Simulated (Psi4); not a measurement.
Psi4 1.11, PBE0/def2-svp: Hf(Cl)(OH)2(Cp) ([OH][Hf+]([OH])[Cl].c1cc[cH-]c1), 16 atoms. The geometry is a generated start, not checked to be a minimum at this level.

```yaml
task: energy
method: pbe0
basis: def2-svp
memory: 3 GB
maxiter: 100
keys_of_the_molecule_block: symmetry c1
scf_type: df (default)
e_convergence: 1e-06 (default)
d_convergence: 1e-06 (default)
dft_radial_points: 75 (default)
dft_spherical_points: 302 (default)
effective_core_potentials: those of the basis set, past Kr
basis_functions: 183
grid_points: 337029
```

```xyz
16

Hf     0.5616     0.3874     0.6463
Cl     2.8237     0.6690     0.4297
O      0.6695    -0.4376     2.3124
H      1.3578    -0.0712     2.8756
O      0.2605     2.1661     1.1124
H      1.0218     2.5786     1.5347
C     -0.0554    -1.5491    -0.6895
C      0.3035    -0.5296    -1.6054
C     -0.6270     0.5291    -1.4707
C     -1.5627     0.1646    -0.4702
C     -1.2118    -1.1221     0.0089
H      0.3730    -2.5421    -0.6497
H      1.0509    -0.6168    -2.3841
H     -0.7084     1.3871    -2.1247
H     -2.4613     0.7095    -0.2177
H     -1.7957    -1.7229     0.6920
```

Charge 0 and multiplicity 1 are set for this test and not shown to be the ground state.

With the defaults (diis = true, scf_initial_accelerator = adiis, damping_percentage = 0, soscf = false, soscf_start_convergence = 0.01, guess = auto, which took SAD, diis_max_vecs = 10, level_shift = 0, level_shift_cutoff = 0.01) it converges in 10 SCF iterations. One run each on 2 threads, with these changes:
- level_shift = 0.5, level_shift_cutoff = 0.001
- guess = core
- diis = false, scf_initial_accelerator = none, damping_percentage = 60
- guess = sapgau
- diis_max_vecs = 6
- soscf = true, soscf_start_convergence = 0.1
- damping_percentage = 60
- scf_initial_accelerator = ediis
- guess = sadno

Question: Name the settings that don't reach the solution of the defaults.

Answer: No convergence: diis = false, scf_initial_accelerator = none, damping_percentage = 60 (the run ends without SCF convergence in 100 iterations). The rest reach the solution of the defaults.

```tsv
setting	SCF iterations	JK calls	end
soscf = true, soscf_start_convergence = 0.1	6	22	same solution
level_shift = 0.5, level_shift_cutoff = 0.001	9	10	same solution
the defaults	10	11	same solution
scf_initial_accelerator = ediis	10	11	same solution
diis_max_vecs = 6	10	11	same solution
guess = sadno	12	12	same solution
guess = core	15	15	same solution
guess = sapgau	17	17	same solution
damping_percentage = 60	68	69	same solution
diis = false, scf_initial_accelerator = none, damping_percentage = 60	100	101	no convergence
```

An SOSCF iteration holds several JK calls; a Hückel guess adds calls on atoms.
